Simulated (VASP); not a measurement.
AlN: energy against strain

AlN (zinc blende, F-43m, 10.656 Å³/atom at rest, cube axes along x, y and z) under a strain ε along a cube axis (axis z), the other axes held. PBE in VASP (plane waves, PAW), 600 eV, 12×12×12 Γ-centred mesh, Gaussian smearing 0.05 eV; ions are relaxed within the symmetry of each cell.

Here s stands for strain and y for E less E0.

| strain (%) | E less E0 (meV/atom) |
|---|---|
| -1.50 | 2.22 |
| -1.00 | 1.01 |
| -0.50 | 0.27 |
| 0.00 | 0.00 |
| 0.50 | 0.21 |
| 1.00 | 0.89 |
| 1.50 | 2.03 |
| 3.00 | ? |

The 7 complete rows are fitted with a parabola, y against s. Least squares gives y = 0.004 - 0.0621·s + 0.9433·s². Residuals (row less fit): 0.000, 0.001, -0.001, -0.004, 0.001, 0.005, -0.003; standard error 0.004 (degrees of freedom: 4). Twice the quadratic coefficient over the volume, 2 × 0.9433 meV × 10⁴ × 0.1602 / 10.656 Å³, is the elastic constant C11 = 284 ± 0.5 GPa.

Question: Predict the withheld y at s = 3.00 from the fit, and compare with the calculation.

Answer: y = 0.004 - 0.0621 × 3.0 + 0.9433 × 3.0² = 8.307 meV/atom. The calculation gives 8.23 meV/atom, 0.077 meV/atom below the prediction (0.9 % of the range of y in the table). The row lies outside the fitted rows, so this is an extrapolation. The fitted rows scatter only by rounding.

One order more, fitted to all 13 runs of the series, follows each within 0.01, so the miss is the next term of a smooth law. AlN is here a metastable form; wurtzite is the usual one. Rows are the converged runs of the series near zero and its far end; series whose fitted rows scatter by over a few per cent of the range, as at a crossing or softening among them, aren't shown in this form. Most that stay on the fit to the last digits aren't either.
